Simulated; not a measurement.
GaSe (model structure, started from the beta GaS type, P6₃/mmc, No. 194, 8 atoms in the cell), treated with r²SCAN (plane waves, PAW).

Run with plane-wave cutoff 560 eV, 12×12×2 k mesh (along the axes of the cell as run), Fermi–Dirac smearing 0.01 eV, scalar-relativistic PAW data made under PBE.

Cell (relaxed at this level):

```cif
data_Ga4Se4
_chemical_formula_sum 'Ga4 Se4'
_space_group_name_H-M_alt 'P63/mmc'
_space_group_IT_number 194
_space_group_name_Hall '-P 6c 2c'
_cell_length_a 3.77173
_cell_length_b 3.77173
_cell_length_c 16.68789
_cell_angle_alpha 90.000
_cell_angle_beta 90.000
_cell_angle_gamma 120.000
loop_
_atom_site_label
_atom_site_type_symbol
_atom_site_symmetry_multiplicity
_atom_site_Wyckoff_symbol
_atom_site_fract_x
_atom_site_fract_y
_atom_site_fract_z
_atom_site_occupancy
Ga1 Ga 4 f 0.33333 0.66667 0.17691 1
Se1 Se 4 f 0.66667 0.33333 0.10781 1
```

Predict the band gap.


- band gap = 1.60 eV (on the SCF k mesh)

Note: the cell has widely spaced layers and the level no dispersion term, so their spacing and the moduli can rest on weak binding.

Spin–orbit coupling is not included.

Static lattice: no zero-point or thermal effects.

A model structure was made by putting elements into a prototype or built by hand; here it ended with the formula and space group of a phase in our tables.

The program is a quantum-chemistry and plane-wave code.
